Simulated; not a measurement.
A set of related cells and their size of the site moment on Mn.

Cell A: MnPt (P4/mmm), 4 atoms in the cell; spin state with PBE: moments up on 1 and down on 1 atoms, net moment 0.0 μB a cell, k-point mesh 14×12×12 on the run's own vectors.
```xyz
4
Lattice="0.0000 0.0000 3.7181 3.9667 0.0000 0.0000 0.0000 3.9667 0.0000" Properties=species:S:1:pos:R:3 pbc="T T T"
Mn     0.0000     0.0000     0.0000
Pt     0.0000     1.9833     1.8591
Pt     1.9833     0.0000     1.8591
Mn     1.9833     1.9833     0.0000
```
Directions of the spins with PBE, in the order of the atoms (0 for none): + 0 0 -.

Cell B: MnPt (P1), 32 atoms in the cell; this is a structure built by hand that this text hasn't matched to a measured one; spin state with PBE: moments up on 8 and down on 8 atoms, net moment 0.1 μB a cell, k-point mesh 6×6×6 on the run's own vectors.
```
CELL_PARAMETERS angstrom
      7.82959     0.04951     0.00118
      0.04954     7.84170     0.01120
      0.00129     0.01151     7.65439
ATOMIC_POSITIONS crystal
  Pt 0.98364 0.99574 0.00258
  Pt 0.99488 0.24308 0.25521
  Pt 0.25388 0.99205 0.24356
  Pt 0.25845 0.25067 0.99874
  Mn 0.99581 0.99321 0.49975
  Mn 0.00886 0.25622 0.75259
  Pt 0.24837 0.00412 0.74978
  Mn 0.25403 0.25039 0.49401
  Pt 0.99184 0.50673 0.00773
  Mn 0.01142 0.74955 0.25272
  Pt 0.25893 0.50825 0.24665
  Mn 0.23698 0.75151 0.99214
  Pt 0.00022 0.49702 0.50026
  Pt 0.98645 0.75282 0.74761
  Pt 0.26392 0.49893 0.74769
  Pt 0.25846 0.75073 0.50058
  Mn 0.49711 0.00403 0.99727
  Pt 0.51696 0.25429 0.24378
  Mn 0.74439 0.01004 0.24828
  Mn 0.75919 0.24823 0.99118
  Pt 0.50334 0.00137 0.50728
  Mn 0.49762 0.25385 0.75197
  Mn 0.74743 0.99139 0.75563
  Pt 0.75406 0.24102 0.51891
  Mn 0.49459 0.49868 0.00488
  Mn 0.49242 0.75195 0.23821
  Mn 0.75229 0.48649 0.24846
  Mn 0.75292 0.74934 0.00970
  Mn 0.50793 0.50704 0.49746
  Mn 0.49509 0.75024 0.75979
  Pt 0.73148 0.50277 0.76297
  Pt 0.74704 0.74824 0.47261
```
Directions of the spins with PBE, in the order of the atoms (0 for none): 0 0 0 0 + - 0 + 0 - 0 + 0 0 0 0 + 0 - + 0 - - 0 + - - + + - 0 0.

Plane-wave PAW calculations with the program, its default PAW set, cutoff 420 eV, 500 eV for r2SCAN. The structures are at rest with PBE; other levels are single points on them. Neutral cells; Fermi-Dirac smearing of at most 0.10 eV in the solids, energies taken to zero width. The lattices are those relaxed with PBE, so at other levels the solids can be strained, which adds to the spread. Larger cells are relaxed from a start prepared with the learned potential CHGNet, on a coarser mesh till forces fall under 0.03 eV/Å, which some starts already meet. No structure search was made; lower ones may exist. Spin-orbit coupling is left out. Spin states are those reached from the starting moments, not proven ground states. A dispersion term ran beside these levels; it doesn't touch the electrons. Spin density integrated in a sphere around each atom; mean over the atoms, with the range where they differ.

Values (μB):

```json
[
 {"system": "A", "PBE": "3.68", "r2SCAN": "4.03"},
 {"system": "B", "PBE": "3.45 (3.28 to 3.66)", "r2SCAN": "3.89 (3.75 to 4.06)"}
]
```

With PBE the value of A exceeds that of B by 0.23 μB. With r2SCAN the value of A exceeds that of B by 0.14 μB.
